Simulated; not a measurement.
Antifluorite K₂O, treated with HSE06 (plane waves, PAW).

Settings: plane-wave cutoff 460 eV, 8×8×8 k mesh, Fermi–Dirac smearing 0.01 eV, scalar-relativistic PAW data made under PBE.

Computed at the level's own relaxed cell.

```
CELL_PARAMETERS angstrom
      0.00000     3.19798     3.19798
      3.19798     0.00000     3.19798
      3.19798     3.19798     0.00000
ATOMIC_POSITIONS crystal
  K  0.25000 0.25000 0.25000
  K  0.75000 0.75000 0.75000
  O  0.00000 0.00000 0.00000
```

Question: List the 11 lowest band energies at Γ above −25 eV (eV, relative to the valence band maximum), grouping those that round alike.

Answer: At Γ: -15.79, -14.11 (×3), -13.39 (×3), -0.49 (×3), 3.09.
